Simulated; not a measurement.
The parent structure is HgSe in the zinc blende structure (space group F-43m, No. 216; a = 6.2600 Å). Axes: x, y, z lie along the cube axes.

Calculations: PBE, PAW, 420 eV (without spin-orbit coupling).

For the base:

| Property | Result |
|---|---|
| Volume per atom | 30.66 Å³ |

Modification: compressive biaxial strain of 2.00 % in the plane normal to [001], as in epitaxy on a mismatched substrate; the out-of-plane cell vector and the atoms relax.

Q: How does this affect the energy relative to the base and volume per atom?

A: The energy rises by 2.8 meV/atom; the volume per atom falls by 0.378 Å³, from 30.66 Å³ to 30.29 Å³.

Whether these cells are dynamically stable was not tested. The final runs are not spin-polarised.
